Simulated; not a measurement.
Antifluorite Li2Te was calculated with PBE (PAW).

Total energies, extrapolated to zero smearing (they compare only within this program, potentials and cutoff):

```json
[
 {"system": "antifluorite Li2Te, relaxed", "energy (eV/atom)": "-2464.1569"},
 {"system": "bcc Li", "energy (eV/atom)": "-204.6869"},
 {"system": "trigonal Te", "energy (eV/atom)": "-6979.9592"}
]
```

Problem. Work out the formation enthalpy per atom.

Solution. ΔH_f ≈ ΔE = -2464.1569 − [2 × (-204.6869) + 1 × (-6979.9592)]/3 = -1.046 eV/atom (0 K, no vibrations). The reference value is -1.229 eV/atom (measured, 298 K, copied from a table, unchecked, not corrected to a static lattice; as tabulated in Wang et al. (2021), doi:10.1038/s41598-021-94550-5), a difference of +0.183 eV/atom.

Spin–orbit coupling, which matters for such heavy atoms, is left out.

The PAW data were made under PBE.

The program is a code for electronic structure.
